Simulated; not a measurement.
Unnamed-code run on Ga2O3 (P1, 10 atoms in the cell): self-consistent single point.

Computed with HSE06, PAW files made with PBE (plane waves; the unnamed code).

```yaml
crystal:
  lattice:
    - [2.49870, 1.44263, 4.48355]
    - [-2.49870, 1.44263, 4.48355]
    - [0.00000, -2.88525, 4.48355]
  atoms:
    - { symbol: Ga, position: [0.85643, 0.85919, 0.85097] }
    - { symbol: Ga, position: [0.14116, 0.14536, 0.14669] }
    - { symbol: Ga, position: [0.64003, 0.64157, 0.64182] }
    - { symbol: Ga, position: [0.35870, 0.35585, 0.35365] }
    - { symbol: O, position: [0.74977, 0.45131, 0.04938] }
    - { symbol: O, position: [0.24988, 0.55887, 0.94851] }
    - { symbol: O, position: [0.05524, 0.74755, 0.45138] }
    - { symbol: O, position: [0.94728, 0.25098, 0.55114] }
    - { symbol: O, position: [0.44594, 0.05027, 0.75500] }
    - { symbol: O, position: [0.55558, 0.93905, 0.25147] }
```

Reference input (self-consistent single point, DFT, PBE0, plane waves, PAW files made with PBE): basis.ecutwfc = 30.9 Ry; kpoints.mp_grid.grid = 3 3 3; hamiltonian.xc = pbe0; hamiltonian.pseudopotentials = {kind: paw} (the program's default PAW files); scf.occupations.method = fixed. This run's input differs from it in these lines:

Unnamed-code input:
```diff
@@ -21,3 +21,3 @@
 hamiltonian:
-  xc: pbe0
+  xc: hse06
   pseudopotentials: { paw: { folder: ./paw }, kind: paw }
```

Output, abridged:

```
   [... inner SCF lines left out ...]
SCF 1 stopped early in 5 iterations: F = -18539.746753 eV  dr2 = 7.78e-4
Functional: x = pbe(κ = 0.804, μ = 0.2195149727645171) + 0.25 (exact − pbe) at short range (hse, ω = 0.20786987370883472 Å⁻¹), c = pbe(β = 0.06672455060314922); HSE06 as pw.x's `hse` composes it (authors' and Libxc's form: `xc: wpbeh`)
Exchange kernel: α = 0.2500, screened, ω = 0.2079 Å⁻¹, Wigner–Seitz truncation, v(0) = 1021.2519 eV·Å³, q-mesh 3×3×3, nearest image of the exchange supercell L = 14.99 Å, pair-density grid 24×24×24, without the augmentation charges, whose exchange [...]
   [... lines left out ...]
hybrid outer 2: dexx = +4.485e-6 eV, tail = 1.27e-7 eV, Δε = 3.54e-3 eV (about 9.43e-5 eV left of the loop's levels), ΔF = 3.07e-3 eV/Å (tail 9.11e-4)
Exchange kernel: α = 0.2500, screened, ω = 0.2079 Å⁻¹, Wigner–Seitz truncation, v(0) = 1021.2519 eV·Å³, q-mesh 3×3×3, nearest image of the exchange supercell L = 14.99 Å, pair-density grid 24×24×24, without the augmentation charges, whose exchange [...]
SCF 4 converged in 2 iterations: F = -18541.111498 eV  dr2 = 2.09e-9
hybrid outer 3: dexx = +4.530e-9 eV, tail = 6.43e-9 eV, Δε = 1.53e-4 eV (about 3.55e-5 eV left of the loop's levels), ΔF = 5.95e-5 eV/Å (tail 1.31e-4)
hybrid SCF converged: 3 outer / 16 inner (+5 warm-up), last move |dexx| = 4.53e-9 eV, tail = 6.43e-9 eV
Stability not checked (fock_operator)
Free energy (F): -18541.111498 eV
Frozen-core exchange: fock
Internal energy: -18541.111498 eV  (E = F + TS)
E sigma→0 (E₀):  -18541.111498 eV
Fermi energy:    7.844799 eV
--- Forces (eV/Å), atoms counted from 1 ---
  atom   1  Ga     0.11504607    -0.29067607    -0.25108411
  atom   2  Ga     0.09023920     0.12415764    -0.12758665
  atom   3  Ga     0.11236994     0.06106935     0.61977632
  atom   4  Ga    -0.03188869    -0.16671450     0.13958913
   [... lines left out ...]
  atom  10  O     -0.38655662     0.25375631     0.20501431
--- Stress (GPa, compression-positive) ---
       -2.047507      -0.065892      -0.092841
       -0.065892      -0.858888       0.398505
       -0.092841       0.398505      -1.422847
  P = ⅓ Tr σ = -1.4431 GPa (-14.431 kbar)
  The stress holds the Pulay correction. Without it, at fixed plane waves, as pw.x and ABINIT print it: P = -1.8612 GPa
```

The run converged, with 21 iterations in all over 4 SCF loops. Against the reference run the pressure goes from -1.55 to -1.44 GPa, the largest force goes from 0.622 to 0.633 eV/Å and the gap on the mesh goes from 5.307 to 4.582 eV.

The starting cell comes from a database of computed structures (which also holds hypothetical and non-ambient phases and stackings), without a prior relaxation at this level. Its atoms were displaced at random from the sites of space group no. 167. The unnamed code's pressure includes its estimate of the finite-basis (Pulay) stress.

Cost on one core of a shared machine: roughly 90 s.
